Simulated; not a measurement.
Structures of equal composition on the (110) surface of silicon: C on one of 2 surface atoms, no caps; C on one of 2 atoms under the surface, no caps. The slabs share one bottom face, and each structure is named by its start. These are constructed structures in small cells; real faces may alloy, dewet or reconstruct in larger ones, and not all known structures of the face are among them. Slabs of about 16 Å, Fermi-Dirac smearing of 0.025 eV. Bottom of the slabs: built like the top, H on every dangling bond, free. Relaxed from the named starts with such symmetry as they have, on meshes of like density; energies extrapolated to zero smearing; no spin polarisation was tried; no spin-orbit coupling, no U.

All values below come from PBE (plane waves to 420 eV, PAW).

Task: Order them by energy per 1x1 cell (lowest first) at the level PBE.

Result: C on one of 2 atoms under the surface, no caps (0.000 eV (1 C–Si, 1 Si–Si bonds formed; like top atoms buckled by 0.7 Å), no gap on the mesh), C on one of 2 surface atoms, no caps (0.021 eV (1 C–Si bonds formed), a narrow gap of 0.18 eV by band count). The two are nearly level, and spin polarisation could change their order.
